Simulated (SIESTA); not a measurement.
## A worked fit of the energy of slabs against their depth, with one run withheld: a (110) slab of CdS (cut from a parent of space group no. 216; 12 atoms in the cell)

```yaml
crystal:
  lattice:
    - [5.79090, 0.00000, 0.00000]
    - [0.00000, 4.09478, 0.00000]
    - [0.00000, 0.00000, 24.23689]
  atoms:
    - { symbol: Cd, position: [0.00000, 0.25000, 0.37329] }
    - { symbol: Cd, position: [0.50000, 0.75000, 0.28882] }
    - { symbol: Cd, position: [0.00000, 0.25000, 0.54224] }
    - { symbol: Cd, position: [0.50000, 0.75000, 0.45776] }
    - { symbol: Cd, position: [0.00000, 0.25000, 0.71118] }
    - { symbol: Cd, position: [0.50000, 0.75000, 0.62671] }
    - { symbol: S, position: [0.25000, 0.25000, 0.28882] }
    - { symbol: S, position: [0.75000, 0.75000, 0.37329] }
    - { symbol: S, position: [0.25000, 0.25000, 0.45776] }
    - { symbol: S, position: [0.75000, 0.75000, 0.54224] }
    - { symbol: S, position: [0.25000, 0.25000, 0.62671] }
    - { symbol: S, position: [0.75000, 0.75000, 0.71118] }
```
(The smallest cell of the table.)

Computed with GGA PBE, numerical atomic orbitals DZP, PseudoDojo PBE standard norm-conserving potentials (rewritten from UPF to PSML) (SIESTA).

Base settings: XC.functional = GGA; XC.authors = PBE; potentials = PseudoDojo PBE standard; PAO.BasisSize = DZP; PAO.EnergyShift = 0.01 Ry; MeshCutoff = 300 Ry; kgrid.MonkhorstPack = 4 6 1; OccupationFunction = FD; ElectronicTemperature = 0.02 eV; MaxSCFIterations = 150.

The starting cell has typed, rounded lattice constants, without a prior relaxation at this level. The slab is cut from that crystal, and its faces are unrelaxed. Its lattice was rescaled by up to half a per cent. Spin polarisation is off, though cut faces can carry moments; a gap of a slab can lie between surface states. Values carry the incompleteness of an atom-centred basis. Forces in the cell shown exceed 1 eV/Å.

Deep slabs follow E = 2Aγ + N·e, so a straight line through E against N gives the surface energy without a separate bulk run; a round N·e is taken off to keep the numbers short. The area A is 23.712 Å².

| atoms N | E − N·(-2534.855 eV) (eV) |
|---|---|
| 12 | 1.5494 |
| 16 | 1.1658 |
| 20 | 0.7802 |
| 24 | ? |
| 28 | 0.0070 |

### Question
Fit the line to the 4 rows given and predict the withheld one.

### Answer
Means: x̄ = 19.000, ȳ = 0.87560. Σ(x − x̄)(y − ȳ) = -13.50 and Σ(x − x̄)² = 140.0, so b = -0.09643 and a = ȳ − b·x̄ = 2.7078; γ = a/2A = 0.915 J/m² (unrelaxed) and e = -2534.9514 eV per atom. The largest residual of the fitted rows is 0.0012. At x = 24 the line gives 0.3935 eV. The run gave 0.3931 eV, a miss of 0.0004 eV. The table is a window of a longer ladder. The rows were chosen because the form fits them, the withheld one included, so this shows the method and is no test of the form.

Left out of this page: 1 run of the series outside the window shown, repeating another row's setting, or not comparable.
